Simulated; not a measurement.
**Hf2O3 (model structure, P-4m2, No. 115, 5 atoms in the cell)**

Level of theory: LDA (plane waves, PAW).

Run with plane-wave cutoff 520 eV, 16×16×12 k mesh (along the axes of the cell as run), Fermi–Dirac smearing 0.05 eV, scalar-relativistic PAW data made under PBE.

Cell (relaxed at this level):

Hf2O3 has the tetragonal space group P-4m2 (No. 115), Pearson symbol tP5. Cell: a = b = 3.500 Å, c = 4.955 Å, α = β = γ = 90.00°. Hf on 2g sees 6 O at 2.144 Å. O1 on 1a is coordinated by 4 Hf at 2.144 Å (tetrahedral). O2 on 1b is surrounded by 4 Hf at 2.144 Å (tetrahedral). O3 on 1d is surrounded by 4 Hf at 2.144 Å (tetrahedral). (Neighbours: up to the widest gap in distance over summed covalent radii, below 1.35, at either atom; cation-cation and far metal-metal contacts left out.)

| Item | Result |
|---|---|
| band gap | zero (no gap) |
| bulk modulus | 230 GPa |

Note: the bulk modulus is −V dP/dV from two relaxed cells at ±2 % in volume; the relaxation could raise the start's symmetry but not lower it, so the cell can be a saddle point.

Spin–orbit coupling is not included; it can open a gap where bands touch, and shift volumes and moduli.

The computed numbers hold no vibrational or temperature effects.

A model structure was made by putting elements into a prototype or built by hand; it is no filed structure, need not be a known phase, and can be a saddle point held by its symmetry.
